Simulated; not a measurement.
## PbI2: response to strain

Start from PbI2 in the CdI2 type structure (space group P-3m1, No. 164; a = 4.4389 Å, c = 6.7413 Å; layered). Axes: x lies along a and z along c of the hexagonal cell.

Strains are applied to the cell and any free atomic positions relax; under biaxial strain the out-of-plane vector relaxes too; under stress the whole cell relaxes.

Levels (PAW): PBEsol-D3(BJ) (420 eV, no spin-orbit coupling); r2SCAN (500 eV, without spin-orbit coupling); HSE06 (420 eV, spin-orbit coupling left out).

Band gaps by level, all at the geometries relaxed with PBEsol-D3(BJ):

| case | PBEsol-D3(BJ) | r2SCAN | HSE06 |
|---|---|---|---|
| base | 1.92 eV | 2.42 eV | 2.69 eV |
| biaxial strain −0.56 %, plane normal [001], relaxed out of plane | 1.92 eV | 2.43 eV | 2.69 eV |
| biaxial strain +1.84 %, plane normal [001], relaxed out of plane | 1.91 eV | 2.40 eV | 2.69 eV |
| isotropic strain −5.67 % | 1.51 eV | 1.87 eV | 2.11 eV |
| uniaxial strain ε_zz = +4.71 % | 2.10 eV | 2.61 eV | 2.88 eV |
| uniaxial stress, 1 GPa compression along z | 1.82 eV | 2.29 eV | 2.59 eV |

Single points use the geometry relaxed with PBEsol-D3(BJ). HSE06 was sampled on its mesh, a few special points and the semilocal edge points, so its gap is an upper bound. Spin-orbit coupling, missing from the scalar runs, can matter with I and Pb. Beyond what the load breaks, stability against distortions was not tested.
